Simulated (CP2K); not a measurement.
**A short convergence ladder for NaF (Fm-3m, 2 atoms in the cell)**

```xyz
2
Lattice="3.2837 0.0000 0.0000 1.6419 2.8438 0.0000 1.6419 0.9479 2.6812" Properties=species:S:1:pos:R:3 pbc="T T T"
Na     0.0000     0.0000     0.0000
F      3.2837     1.8959     1.3406
```

Base method: PBE, GPW, DZVP-MOLOPT-SR-GTH basis, GTH-PBE potentials (GTH_POTENTIALS) in CP2K 2026.2.

Base settings: CUTOFF = 950 Ry; REL_CUTOFF = 50 Ry; SMEAR/METHOD = FERMI_DIRAC; ELECTRONIC_TEMPERATURE = 116.05 K; KPOINTS/SCHEME = MONKHORST-PACK 4 4 4; GAMMA_CENTERED = T; XC_FUNCTIONAL = PBE; Na/BASIS_SET = DZVP-MOLOPT-SR-GTH-q9; Na/POTENTIAL = GTH-PBE-q9; F/BASIS_SET = DZVP-MOLOPT-SR-GTH-q7.

**The size of the supercell around a displaced atom**

On NaF (Fm-3m, 4 atoms in the cell), and larger cells.

Steps: 2 x 1 x 1 supercell, one F atom moved by 0.02 angstrom along an axis of the conventional cubic cell (not z of the cell printed above); 2 x 2 x 1 supercell, one F atom moved by 0.02 angstrom along the same cubic axis; and so on, with the mesh thinned in proportion.

Only quantities that move along the ladder and can be compared are tabulated.

```tsv
atoms	largest change of a force by the displacement (eV/Å)
4	0.0625
8	0.0831
16	0.0813
```

Smallest size that holds the largest change of a force by the displacement within 0.005 eV/Å of the last step, with all finer ones: 8; the step before is off by 0.019 eV/Å.

On the base run: the starting cell has typed, rounded lattice constants, without a prior relaxation at this level. Its lattice was rescaled by up to half a per cent. Values carry the incompleteness of an atom-centred basis.

Geometry of the run shown, against that cell: 2 x 2 x 2 supercell, one F atom moved by 0.02 angstrom along the same cubic axis.
